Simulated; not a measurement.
Take ZnO in the wurtzite structure (space group P6_3mc, No. 186; a = 3.279 Å, c = 5.294 Å) as the base. Axes: x lies along a and z along c of the hexagonal cell.

Calculations: Kohn–Sham DFT with the PBE functional, run with PAW and 420 eV plane waves, spin-orbit coupling left out.

Modification: tensor shear ε_xz = +1.67 % (engineering shear γ = 0.0334); the atoms relax in the strained cell.

Predict the stress tensor and what it implies for the stiffness.

Stress of the strained cell less that of the base (GPa, compression positive):
```
  -0.08    0.00   -1.24
   0.00   -0.01    0.00
  -1.24    0.00    0.00
```

Then −Δσ/γ with γ = 2ε = 0.0334 gives secant stiffness values (nonlinear terms included at this strain): C55 ≈ 37 GPa.

Whether these cells are dynamically stable was not tested.
